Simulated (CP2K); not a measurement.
CP2K run on BPO4 (P1, 6 atoms in the cell): self-consistent single point.

Method of the run: PBEsol, GPW, DZVP-MOLOPT-SR-GTH basis, GTH-PBE potentials (GTH_POTENTIALS) in CP2K 2026.2.

The change in words: atoms moved at random. Reference geometry:
```
BPO4
1.0
    4.44053     0.00000     0.00000
    0.35372     4.42642     0.00000
   -2.39712    -2.21321     3.01228
B P O
1 1 4
Direct
  0.25000   0.75000   0.50000
  0.00000   0.00000   0.00000
  0.26534   0.38482   0.39680
  0.61518   0.01198   0.88052
  0.98802   0.86854   0.60320
  0.13146   0.73466   0.11948
```

Reference input (self-consistent single point, DFT PBEsol, GPW, DZVP-MOLOPT-SR-GTH basis, GTH-PBE potentials (GTH_POTENTIALS)): CUTOFF = 450 Ry; REL_CUTOFF = 50 Ry; KPOINTS/SCHEME = MONKHORST-PACK 6 6 6; GAMMA_CENTERED = T; XC_FUNCTIONAL = PBE:PBESOL; B/BASIS_SET = DZVP-MOLOPT-SR-GTH; B/POTENTIAL = GTH-PBE-q3; P/BASIS_SET = DZVP-MOLOPT-SR-GTH; P/POTENTIAL = GTH-PBE-q5; O/BASIS_SET = DZVP-MOLOPT-SR-GTH; O/POTENTIAL = GTH-PBE-q6; METHOD = GPW. This run's input differs from it in these lines:

```diff
@@ -70,8 +70,8 @@
       SCALED
-      B        0.25000000     0.75000000     0.50000000
-      P        0.00000000     0.00000000     0.00000000
-      O        0.26534000     0.38482000     0.39680000
-      O        0.61518000     0.01198000     0.88052000
-      O        0.98802000     0.86854000     0.60320000
-      O        0.13146000     0.73466000     0.11948000
+      B        0.25908000     0.74317000     0.49173000
+      P       -0.02103000    -0.01714400    -0.03670400
+      O        0.27458600     0.39586300     0.42365500
+      O        0.62164900     0.01831800     0.89657400
+      O        0.98458500     0.86827400     0.60447800
+      O        0.13113000     0.74152000     0.12026800
     &END COORD
```

Output (repeated stretches shortened):

```
 SCF WAVEFUNCTION OPTIMIZATION

  Step     Update method      Time    Convergence         Total energy    Change
     1 NoMix/Diag. 0.30E+00      -     1.63479620       -74.0592328401 -7.41E+01
     2 Broy./Diag. 0.30E+00      -     0.13535920       -68.2828983848  5.78E+00
     3 Broy./Diag. 0.30E+00      -     0.13488650       -71.9281442119 -3.65E+00
     4 Broy./Diag. 0.30E+00      -     0.02598279       -73.5468407300 -1.62E+00
     5 Broy./Diag. 0.30E+00      -     0.00669549       -73.4323288713  1.15E-01
     6 Broy./Diag. 0.30E+00      -     0.00354343       -73.4923612646 -6.00E-02
   [... 5 lines left out ...]
    12 Broy./Diag. 0.30E+00      -     0.00000580       -73.5078305651 -7.43E-06
    13 Broy./Diag. 0.30E+00      -     0.00000229       -73.5078060835  2.45E-05
    14 Broy./Diag. 0.30E+00      -     0.00000126       -73.5078087909 -2.71E-06
    15 Broy./Diag. 0.30E+00      -     0.00000057       -73.5078075439  1.25E-06
  *** SCF run converged in    15 steps ***

  Overlap energy of the core charge distribution:               0.00000193920940
  Self energy of the core charge distribution:               -188.56512728654391
  Core Hamiltonian energy:                                     54.41201875007721
  Hartree energy:                                              77.69748827770240
  Exchange-correlation energy:                                -17.05218922430695

  Total energy:                                               -73.50780754386186

 ENERGY| Total FORCE_EVAL ( QS ) energy [hartree]            -73.507810408428668

 FORCES| Atomic forces [hartree/bohr]
 FORCES|   Atom     x               y               z               |f|
 FORCES|      1 -2.05478603E-02  1.41524664E-03  4.84732930E-03   2.11592553E-02
   [... lines left out ...]

 STRESS| Analytical stress tensor [bar]
 STRESS|                        x                   y                   z
 STRESS|      x        3.55558113882E+05  -1.67822414146E+04  -1.08200571190E+05
 STRESS|      y       -1.67822414146E+04   1.59030278520E+05  -8.98519422534E+04
 STRESS|      z       -1.08200571190E+05  -8.98519422534E+04   1.96646304481E+05
 STRESS| 1/3 Trace                                             2.37078232294E+05
```

The run converged in 15 iterations. Against the reference run the free energy rises by 116 meV/atom, the pressure goes from 22.24 to 23.71 GPa, the largest force goes from 1.928 to 9.067 eV/Å and the gap on the mesh goes from 8.469 to 7.643 eV.

The starting cell comes from a database of computed structures (which also holds hypothetical and non-ambient phases and stackings), without a prior relaxation at this level. Its lattice was rescaled by a random factor within 2.5 % of one. For this run, on top of that: atoms moved at random. Values carry the incompleteness of an atom-centred basis. The potentials were made for another functional than the one used. With a pressure of about 24 GPa the cell is away from its equilibrium volume at this level. Forces in this geometry exceed 1 eV/Å.
